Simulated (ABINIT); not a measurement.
ABINIT run on V₂GeC (P6_3/mmc, 8 atoms in the cell): self-consistent single point

Method: LDA (PW92), norm-conserving pseudopotentials (PseudoDojo nc-sr-04 LDA standard) (plane waves; ABINIT).

Input:

```
# V2GeC, PseudoDojo nc-sr-04 LDA standard
pp_dirpath "./"
pseudos "V.upf, Ge.upf, C.upf"
acell 3*1.0 Angstrom
rprim
         3.0052897196    0.0000000651    0.0000000000
        -1.5026449161    2.6026572103    0.0000000000
         0.0000000000    0.0000000000   12.0235700000
natom 8
ntypat 3
znucl 23 32 6
typat 1 1 1 1 2 2 3 3
xcart
         2.8395872121    1.6394365233   13.3862269946
        -0.0000000710    3.2788729235    9.3350273457
        -0.0000000710    3.2788729235    2.0255998244
         2.8395872121    1.6394365233   20.6956545158
         2.8395872121    1.6394365233    5.6803135851
        -0.0000000710    3.2788729235   17.0409407552
         0.0000000000    0.0000000000   11.3606271701
         0.0000000000    0.0000000000    0.0000000000
ecut 42
occopt 3
tsmear 0.05 eV
nband 55
kptopt 1
ngkpt 9 9 2
nshiftk 1
shiftk 0 0 0
nstep 80
tolvrs 1.0e-12
prtwf 0
prtden 0
prtvol 1
```

Log, with long lists cut:

```
 Symmetries : space group P6_3/m m c (#194); Bravais hP (primitive hexag.)

 -outvars: echo values of preprocessed input variables --------
            acell      1.8897261329E+00  1.8897261329E+00  1.8897261329E+00 Bohr
             ecut      4.20000000E+01 Hartree
              ixc       -1012
         kptrlatt        9    0    0      0    9    0      0    0    2
          kptrlen      4.54425089E+01
            natom           8
            nband          55
            ngfft          36      36     135
             nkpt          24
            nstep          80
             nsym          24
           ntypat           3
           occopt           3
            rprim      3.0052897196E+00  6.5100000000E-08  0.0000000000E+00
                      -1.5026449161E+00  2.6026572103E+00  0.0000000000E+00
                       0.0000000000E+00  0.0000000000E+00  1.2023570000E+01
          spgroup         194
           tolvrs      1.00000000E-12
           tsmear      1.83746627E-03 Hartree
            typat      1  1  1  1  2  2  3  3
             xred      6.6666666447E-01  3.3333333115E-01  5.8914999852E-01
                       3.3333333114E-01  6.6666666448E-01  4.1084999711E-01
                       3.3333333114E-01  6.6666666448E-01  8.9149998519E-02
                       6.6666666447E-01  3.3333333115E-01  9.1084999711E-01
                       6.6666666447E-01  3.3333333115E-01  2.4999999782E-01
                       3.3333333114E-01  6.6666666448E-01  7.4999999782E-01
                      -2.1934090285E-09 -2.1824904476E-09  4.9999999782E-01
                      -2.1934090285E-09 -2.1824904476E-09 -2.1847346432E-09
            znucl       23.00000   32.00000    6.00000

== DATASET  1 ==================================================================

 Real(R)+Recip(G) space primitive vectors, cartesian coordinates (Bohr,Bohr^-1):
 R(1)=  5.6791745  0.0000001  0.0000000  G(1)=  0.1760819  0.1016610  0.0000000
 R(2)= -2.8395874  4.9183093  0.0000000  G(2)= -0.0000000  0.2033219  0.0000000
 R(3)=  0.0000000  0.0000000 22.7212544  G(3)=  0.0000000  0.0000000  0.0440117
 Unit cell volume ucvol=  6.3464866E+02 bohr^3
 Angles (23,13,12)=  9.00000000E+01  9.00000000E+01  1.20000000E+02 degrees

 getcut: wavevector=  0.0000  0.0000  0.0000  ngfft=  36  36 135
         ecut(hartree)=     42.000   => boxcut(ratio)=   2.02154

12 -1012 2 -1 1518                            pspcod,pspxc,lmax,lloc,mmax
     nproj     2     2     2

12 -1012 2 -1 1524                            pspcod,pspxc,lmax,lloc,mmax
     nproj     2     2     2

12 -1012 1 -1 1234                            pspcod,pspxc,lmax,lloc,mmax
     nproj     2     2     0

   1.10186090E+04                                ecore*ucvol(ha*bohr**3)

_setup2: Arith. and geom. avg. npw (full set) are    8251.080    8251.073

--- !BeginCycle
solver: {iscf: 7, nstep: 80, nline: 4, wfoptalg: 0, }
tolerances: {tolvrs: 1.00E-12, }
...

     iter   Etot(hartree)      deltaE(h)  residm     vres2
 ETOT  1  -482.41169373668    -4.824E+02 5.015E-01 1.261E+04
 ETOT  2  -482.01851645827     3.932E-01 4.264E-01 1.648E+04
 ETOT  3  -485.58311842892    -3.565E+00 2.956E-02 2.609E+03
 ETOT  4  -485.74146677553    -1.583E-01 4.119E-02 3.449E+01
 ETOT  5  -485.74686545846    -5.399E-03 7.970E-03 4.157E+01
 ETOT  6  -485.75261231905    -5.747E-03 1.141E-02 8.050E+00
   [... 16 lines left out ...]
 ETOT 23  -485.75361908036    -2.046E-11 3.503E-04 1.137E-10
 ETOT 24  -485.75361908038    -1.921E-11 3.305E-04 1.379E-10
 ETOT 25  -485.75361908038    -1.990E-12 3.138E-04 1.304E-11
 ETOT 26  -485.75361908038     3.354E-12 2.339E-04 1.932E-11
 ETOT 27  -485.75361908039    -7.617E-12 2.773E-04 2.159E-13

 At SCF step   27       vres2   =  2.16E-13 < tolvrs=  1.00E-12 =>converged.

 Cartesian components of stress tensor (hartree/bohr^3)
  sigma(1 1)=  3.41915861E-04  sigma(3 2)=  0.00000000E+00
  sigma(2 2)=  3.41915862E-04  sigma(3 1)=  0.00000000E+00
  sigma(3 3)=  3.07115829E-04  sigma(2 1)= -8.32797897E-13

 ----iterations are completed or convergence reached----

 reduced coordinates (array xred) for    8 atoms
       0.666666664473      0.333333331151      0.589149998519
       0.333333331140      0.666666664484      0.410849997112
       0.333333331140      0.666666664484      0.089149998519
       0.666666664473      0.333333331151      0.910849997112
       0.666666664473      0.333333331151      0.249999997815
       0.333333331140      0.666666664484      0.749999997815
      -0.000000002193     -0.000000002182      0.499999997815
      -0.000000002193     -0.000000002182     -0.000000002185
 cartesian forces (eV/Angstrom) at end:
    1     -0.00000000000000    -0.00000000000000    -0.38172201487058
    2     -0.00000000000000     0.00000000000000     0.38172201487058
    3     -0.00000000000000     0.00000000000000    -0.38172201487058
    4      0.00000000000000     0.00000000000000     0.38172201487058
    5     -0.00000000000000    -0.00000000000000     0.00000000000000
    6      0.00000000000000    -0.00000000000000     0.00000000000000
    7     -0.00000000000000     0.00000000000000     0.00000000000000
    8     -0.00000000000000     0.00000000000000     0.00000000000000
 frms,max,avg= 1.5583736E-01 3.8172201E-01   0.000E+00  0.000E+00  0.000E+00 e/A
 length scales=  1.889726132886  1.889726132886  1.889726132886 bohr
              =  1.000000000000  1.000000000000  1.000000000000 angstroms
 Fermi (or HOMO) energy (hartree) =   0.40543   Average Vxc (hartree)=  -0.48912
 Eigenvalues (hartree) for nkpt=  24  k points:
 kpt#   1, nband= 55, wtk=  0.00617, kpt=  0.0000  0.0000  0.0000 (reduced coord)
  -1.94420   -1.94419   -1.94155   -1.94154   -1.00290   -1.00255   -0.99115   -0.99115
  -0.99114   -0.99114   -0.98994   -0.98958   -0.98905   -0.98905   -0.98904   -0.98904
  -0.50250   -0.50250   -0.50250   -0.50250   -0.50008   -0.50008   -0.49925   -0.49925
  -0.49925   -0.49925   -0.07537   -0.04851   -0.03485    0.01071    0.14929    0.19971
   0.26694    0.26694    0.26883    0.26883    0.27941    0.32819    0.37960    0.37960
   0.37997    0.38158    0.38158    0.39342    0.40685    0.40685    0.41634    0.41634
   0.44583    0.44583    0.44975    0.44975    0.51498    0.52881    0.57948
      occupation numbers for kpt#   1
   2.00000    2.00000    2.00000    2.00000    2.00000    2.00000    2.00000    2.00000
   2.00000    2.00000    2.00000    2.00000    2.00000    2.00000    2.00000    2.00000
   2.00000    2.00000    2.00000    2.00000    2.00000    2.00000    2.00000    2.00000
   2.00000    2.00000    2.00000    2.00000    2.00000    2.00000    2.00000    2.00000
   2.00000    2.00000    2.00000    2.00000    2.00000    2.00000    2.00000    2.00000
   2.00000    2.00000    2.00000    1.99710    0.63278    0.63278    0.00528    0.00528
   0.00000    0.00000    0.00000    0.00000    0.00000    0.00000    0.00000
 prteigrs : prtvol=0 or 1, do not print more k-points.

--- !EnergyTerms
comment             : Components of total free energy in Hartree
kinetic             :  2.63642169881671E+02
hartree             :  1.00560577881772E+02
xc                  : -9.27205324531362E+01
Ewald energy        : -3.48718507238349E+02
psp_core            :  1.73617463508821E+01
local_psp           : -3.34315601821101E+02
non_local_psp       : -9.15617464945802E+01
internal            : -4.85751893892841E+02
'-kT*entropy'       : -1.72518754671897E-03
total_energy        : -4.85753619080387E+02
total_energy_eV     : -1.32180281901806E+04
band_energy         : -4.10760785939443E+01
...

-Cartesian components of stress tensor (GPa)         [Pressure= -9.7182E+00 GPa]
- sigma(1 1)=  1.00595102E+01  sigma(3 2)=  0.00000000E+00
- sigma(2 2)=  1.00595103E+01  sigma(3 1)=  0.00000000E+00
- sigma(3 3)=  9.03565811E+00  sigma(2 1)= -2.45017559E-08

 Calculation completed.
```

The run converged in 27 iterations.

The starting cell comes from a database of computed structures (which also holds hypothetical and non-ambient phases and stackings), without a prior relaxation at this level. Spin polarisation is off. With a pressure of about -10 GPa the cell is away from its equilibrium volume at this level.

Cost on one core of a shared machine: roughly 20 min.
